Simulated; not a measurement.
bcc W (1 1 0) on silicon (0 0 1) (film strained to the substrate, faces as cut)

A periodic stack without vacuum, bcc W (1 1 0) on silicon (0 0 1) (film strained to the substrate, faces as cut): substrate slab Si36, film W24, surface cells [[0, -1], [3, 1]] and [[2, 0], [5, 3]], film strained by -0.8 and +5.2 %, faces Si/Si and W/W as cut (like faces can put a slab off its formula).

The start was prepared with a machine-learned potential, and the result is one local minimum, with the in-plane cell held and forces under 0.04 eV/Å; the film can end far from its bulk form.

The numbers are results of PBE (plane waves to 420 eV, PAW), not measurements. Scalar-relativistic, without spin–orbit coupling; the runs are not spin-polarised. Its k-point mesh 5×3×1, Fermi–Dirac width 0.05 eV.

* **interface area**: 44.9 Å²
* **period**: 25.13 Å
* **gaps between the outermost planes at the two interfaces**: 1.77 and 1.77 Å
* **Si–W contacts across the interfaces within 1.22 times the sum of covalent radii**: 28, mean 2.78 Å
* **hole barrier (PBE)**: 0.37 eV
* **electron barrier (PBE)**: 0.24 eV

```yaml
crystal:
  lattice:
    - [5.46940, 0.00150, 0.08067]
    - [2.73513, 8.20468, -0.14189]
    - [1.96540, 0.56534, 25.15888]
  atoms:
    - { symbol: Si, position: [0.00021, 0.94269, 0.09049] }
    - { symbol: Si, position: [0.36657, 0.27932, 0.07314] }
    - { symbol: Si, position: [0.70759, 0.62160, 0.09069] }
    - { symbol: Si, position: [0.21704, 0.07843, 0.03524] }
    - { symbol: Si, position: [0.52915, 0.49111, 0.03546] }
    - { symbol: Si, position: [0.90405, 0.77013, 0.03192] }
    - { symbol: Si, position: [0.46904, 0.95423, 0.19464] }
    - { symbol: Si, position: [0.81600, 0.28201, 0.19048] }
    - { symbol: Si, position: [0.15338, 0.61077, 0.19343] }
    - { symbol: Si, position: [0.64366, 0.12209, 0.13793] }
    - { symbol: Si, position: [0.03009, 0.44093, 0.13672] }
    - { symbol: Si, position: [0.33395, 0.78420, 0.14120] }
    - { symbol: Si, position: [0.92882, 0.94690, 0.30190] }
    - { symbol: Si, position: [0.26934, 0.28341, 0.30127] }
    - { symbol: Si, position: [0.60157, 0.61611, 0.30179] }
    - { symbol: Si, position: [0.11350, 0.11762, 0.24848] }
    - { symbol: Si, position: [0.46520, 0.44792, 0.24709] }
    - { symbol: Si, position: [0.78985, 0.78154, 0.24628] }
    - { symbol: Si, position: [0.37798, 0.94959, 0.41059] }
    - { symbol: Si, position: [0.72897, 0.28001, 0.40925] }
    - { symbol: Si, position: [0.05316, 0.61568, 0.41146] }
    - { symbol: Si, position: [0.57381, 0.11401, 0.35639] }
    - { symbol: Si, position: [0.91433, 0.45040, 0.35580] }
    - { symbol: Si, position: [0.24131, 0.78128, 0.35599] }
    - { symbol: Si, position: [0.81274, 0.95680, 0.52103] }
    - { symbol: Si, position: [0.19819, 0.27532, 0.51971] }
    - { symbol: Si, position: [0.50888, 0.61366, 0.51650] }
    - { symbol: Si, position: [0.02673, 0.11525, 0.46710] }
    - { symbol: Si, position: [0.37365, 0.44326, 0.46321] }
    - { symbol: Si, position: [0.69001, 0.78688, 0.46427] }
    - { symbol: Si, position: [0.31348, 0.90693, 0.62221] }
    - { symbol: Si, position: [0.62502, 0.31912, 0.62246] }
    - { symbol: Si, position: [0.94061, 0.62655, 0.62582] }
    - { symbol: Si, position: [0.47584, 0.11843, 0.58437] }
    - { symbol: Si, position: [0.84220, 0.45486, 0.56725] }
    - { symbol: Si, position: [0.13519, 0.77606, 0.56706] }
    - { symbol: W, position: [0.32373, 0.45519, 0.69849] }
    - { symbol: W, position: [0.83995, 0.44116, 0.69719] }
    - { symbol: W, position: [0.54411, 0.77754, 0.69902] }
    - { symbol: W, position: [0.03251, 0.78877, 0.69810] }
    - { symbol: W, position: [0.68370, 0.11081, 0.69753] }
    - { symbol: W, position: [0.19222, 0.11889, 0.69632] }
    - { symbol: W, position: [0.72946, 0.28028, 0.78383] }
    - { symbol: W, position: [0.22803, 0.28200, 0.78474] }
    - { symbol: W, position: [0.89700, 0.61525, 0.78571] }
    - { symbol: W, position: [0.39875, 0.61415, 0.78515] }
    - { symbol: W, position: [0.07059, 0.95011, 0.78432] }
    - { symbol: W, position: [0.56746, 0.95031, 0.78541] }
    - { symbol: W, position: [0.11296, 0.11733, 0.87392] }
    - { symbol: W, position: [0.61448, 0.11557, 0.87303] }
    - { symbol: W, position: [0.27516, 0.44728, 0.87232] }
    - { symbol: W, position: [0.77200, 0.44749, 0.87341] }
    - { symbol: W, position: [0.44391, 0.78349, 0.87256] }
    - { symbol: W, position: [0.94571, 0.78238, 0.87204] }
    - { symbol: W, position: [0.51870, 0.94236, 0.95923] }
    - { symbol: W, position: [0.00241, 0.95637, 0.96056] }
    - { symbol: W, position: [0.65037, 0.27873, 0.96150] }
    - { symbol: W, position: [0.15901, 0.28676, 0.96024] }
    - { symbol: W, position: [0.81006, 0.60874, 0.95963] }
    - { symbol: W, position: [0.29851, 0.62009, 0.95866] }
```
